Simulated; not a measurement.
Worked sum: energy of one form of Os over another

Consider the energy of one form of Os over another. The value is E(A) − E(B), in meV per atom.

A: Os (diamond, Fd-3m), 2 atoms in the cell; this is a structure built by hand that this text hasn't matched to a measured one; spin state with PBE: run without spin.
```
Os
1.0
    0.00000     2.77834     2.77834
    2.77834     0.00000     2.77834
    2.77834     2.77834     0.00000
Os
2
Direct
  0.50000   0.50000   0.50000
  0.75000   0.75000   0.75000
```

B: Os (hcp, P6₃/mmc), 2 atoms in the cell; spin state with PBE: run without spin. Conventional cell: a = 2.7546 Å, b = 2.7546 Å, c = 4.3469 Å, α = 90.00°, β = 90.00°, γ = 120.00°.

The program with PAW potentials; structures come from PBE relaxations, nuclei static, no net charge. The program runs with its default PAW set. Other levels take these structures. The lattices are those relaxed with PBE, so at other levels the solids can be strained, which adds to the spread. A D4 dispersion term was computed beside r2SCAN and is taken off here; LDA was run without one. The runs are scalar-relativistic, without spin-orbit coupling. No phonons were computed, so the higher form may be unstable once its symmetry is let go.

Total energies of the cells in eV, at zero smearing width. They compare only within one column; the weights balance every element.

```json
[
 {"cell": "A: Os (diamond)", "atoms": "2", "weight": "+1", "r2SCAN": "-22792.68415", "LDA": "-22233.90026"},
 {"cell": "B: Os (hcp)", "atoms": "2", "weight": "−1", "r2SCAN": "-22795.25104", "LDA": "-22236.91794"}
]
```

r2SCAN: (-22792.68415) − (-22795.25104) = 2.567 eV; dividing by 2 atoms gives 1283 meV/atom.

LDA: (-22233.90026) − (-22236.91794) = 3.018 eV; dividing by 2 atoms gives 1509 meV/atom.

What follows from the r2SCAN value: Against the thermal energy at 300 K, k_BT = 25.9 meV, the difference of 1283.4 meV per atom is 50 k_BT. To turn the order at 1000 K, where k_BT = 86.2 meV, the higher one would need 15 k_B per atom more entropy.
